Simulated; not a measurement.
Consider ZrN in the rock salt structure (space group Fm-3m, No. 225; a = 4.586 Å).

Calculations: unnamed code, r2SCAN, PAW, cutoff 500 eV, no spin-orbit coupling.

For the base:

The volume per atom is 12.06 Å³.

The change: a hydrostatic pressure of 9 GPa.

Task: How does this affect the volume per atom?

Result: The volume per atom decreases by 0.38 Å³ (12.06 Å³ → 11.68 Å³).

Load acts through the strain it causes; cell and atoms are relaxed under it. Stability against distortions was not tested. Competing high-pressure phases were not computed. All final runs are without spin polarisation. An odd electron count without spin: ZrN.
